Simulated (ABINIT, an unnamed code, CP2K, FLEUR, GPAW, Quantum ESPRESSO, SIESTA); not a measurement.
## InOF2 (C2, 4 atoms in the cell) computed with different codes at matched settings

Self-consistent single point, without spin polarisation. The cell holds an odd number of electrons, so a magnetic state may lie lower; none was tried, and the values hold for the non-magnetic state only.

```
InOF2
1.0
    3.19973    -2.64033     0.00000
    3.19973     2.64033     0.00000
   -0.56157     0.00000     3.97874
In O F
1 1 2
Cartesian
  3.19973  -2.60954   0.00000
  2.91894   1.86280   1.98937
  1.89237  -0.97053   0.49428
  3.94551  -0.97053   3.48447
```

All programs got the same cell, k-point mesh and kind of occupations (in the unnamed code's words: kpoints.mp_grid.grid = 4 4 4; scf.occupations.method = fermi_dirac; scf.occupations.width = 0.02 eV); potentials, basis and cutoffs are each program's usual ones.

| code | model | pressure (GPa) | largest force (eV/Å) | k-points | cutoff |
|---|---|---|---|---|---|
| Quantum ESPRESSO | PBEsol, GBRV 1.5 ultrasoft (PBESOL) pseudopotentials | -8.57 | 0.764 | 24 | 40 Ry |
| CP2K | PBEsol, GPW, DZVP-MOLOPT-SR-GTH basis, GTH-PBE potentials (GTH_POTENTIALS) | -5.70 | – | 36 | grid 550 Ry |
| GPAW | PBEsol, GPAW PAW datasets PBEsol (made by gpaw-setup) | – | 0.747 | 24 | 900 eV |
| ABINIT | PBEsol, norm-conserving pseudopotentials (PseudoDojo nc-sr-04 PBEsol standard) | -7.10 | 0.708 | 24 | 42 Ha |
| unnamed code | PBEsol, PAW files made with PBE | -7.72 | 0.723 | 24 | default |
| SIESTA | GGA PBEsol, numerical atomic orbitals TZP, PseudoDojo PBEsol standard norm-conserving potentials (rewritten from UPF to PSML) | -8.31 | 0.632 | 44 | grid 300 Ry |
| FLEUR | PBEsol, all-electron FLAPW (FLEUR), scalar-relativistic valence | – | 0.745 | 24 | Kmax 4.5 1/bohr |

Size of the force on each atom (eV/Å): Sizes of forces hide their directions.

| code | In1 | O2 | F3 | F4 |
|---|---|---|---|---|
| Quantum ESPRESSO | 0.337 | 0.764 | 0.329 | 0.329 |
| GPAW | 0.339 | 0.747 | 0.313 | 0.313 |
| ABINIT | 0.345 | 0.708 | 0.279 | 0.279 |
| unnamed code | 0.338 | 0.723 | 0.297 | 0.297 |
| SIESTA | 0.332 | 0.632 | 0.235 | 0.235 |
| FLEUR | 0.329 | 0.745 | 0.347 | 0.347 |

A dash marks a value that a program does not give, or that is left out as unsure.

The spread over the programs that give each value: pressure within 2.87 GPa; largest force within 0.132 eV/Å.

The starting cell comes from a database of computed structures (which also holds hypothetical and non-ambient phases and stackings), without a prior relaxation at this level. Its lattice was rescaled by a random factor within 2.5 % of one. On the unnamed code's run: In the base run, with a pressure of about -7 GPa the cell is away from its equilibrium volume at this level. Without a gap this mesh is coarse (it stands for a supercell whose shortest vector is 16 Å).

Q: Why do the programs differ, and what cannot be compared?

A: Differences of this kind can come from the potentials, where these differ, and from what each basis and cutoff leave unconverged. The zero of total energies and Fermi levels follows the potentials and each program's conventions, so they are not compared here. CP2K and SIESTA use small atom-centred bases, whose incompleteness enters pressures, forces and empty levels differently from a plane-wave cutoff. FLEUR treats all electrons, but the usual bases taken here (sphere radii, linearisation, local orbitals, empty states) were not tested for convergence, so the values are no reference for the others. The unnamed code's pressure is given at a fixed set of plane waves, as the other plane-wave codes print theirs; with its correction for the finite basis it is -7.37 GPa (the shift of 0.35 GPa shows how far the cutoff is from converged). The pressure of GPAW is left out: its cutoff lies under the one at which its stress was checked. The programs reduce the same mesh by symmetry to different extents, which changes the work and not the result. In the pressure, CP2K (by 2.01) lies more than 1 GPa from the median of the plane-wave programs. In the force vectors, SIESTA (by 0.103) lies more than 0.08 eV/Å from the median of the plane-wave programs.

The shared mesh is coarse (it stands for a supercell whose shortest vector is 16 Å), so the values are not converged in it.

Left out of this page: Elk (not drawn, or without a comparable value).

The unnamed code is a program for electronic structure.

Keys are those of the unnamed code.
